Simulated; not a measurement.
## ZrGe: pressure series

Consider ZrGe (space group Pnma, No. 62; a = 7.109 Å, b = 3.941 Å, c = 5.426 Å; a cell from a computed database, its experimental status unchecked).

Cell and atoms are relaxed at each pressure.

The values are results of Kohn–Sham DFT with the PBE functional, run with PAW and 420 eV plane waves, spin-orbit coupling left out, earlier PAW set, not measurements.

| pressure (GPa) | volume per atom (Å³/atom) |
|---|---|
| 0 | 18.998 |
| 3 | 18.565 |
| 7 | ? |
| 15 | 17.232 |
| 30 | 16.067 |
| 50 | 14.954 |
| 75 | 13.942 |

Q: Fit the third-order Birch–Murnaghan form P(V) = (3B₀/2)[(V₀/V)^(7/3) − (V₀/V)^(5/3)]·[1 + (3/4)(B₀′ − 4)((V₀/V)^(2/3) − 1)] (squares taken in P) to the rows shown and predict the withheld row.

A: Least squares on the printed values gives V₀ = 18.993 Å³/atom, B₀ = 126 GPa, B₀′ = 4.2; this predicts 18.066 Å³/atom, and the run gives 18.061 Å³/atom, 0.005 lower.

Load acts through the strain it causes; cell and atoms are relaxed under it. No phonon test of stability was made. Competing high-pressure phases were not computed. The final runs are not spin-polarised.
